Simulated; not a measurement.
Results of r²SCAN+rVV10 (plane waves, PAW) for Ti4AlN3 (P6₃/mmc, No. 194).

Settings: plane-wave cutoff 560 eV, 24×24×4 k mesh (along the axes of the cell as run), Fermi–Dirac smearing 0.05 eV, no spin polarisation, scalar-relativistic PAW data made under PBE.

Computed at the level's own relaxed cell.

Question: Predict the pressure derivative B′ of the bulk modulus, volume per atom and c axis length.

Answer: 
- pressure derivative B′ of the bulk modulus: 4.4
- volume per atom: 11.19 Å³/atom
- c axis length: 23.368 Å

Note: the run has no spin polarisation, so it can have missed a magnetic state; the bulk modulus comes from volumes at which shape and atoms were relaxed.

The result took very roughly 90 core-minutes.
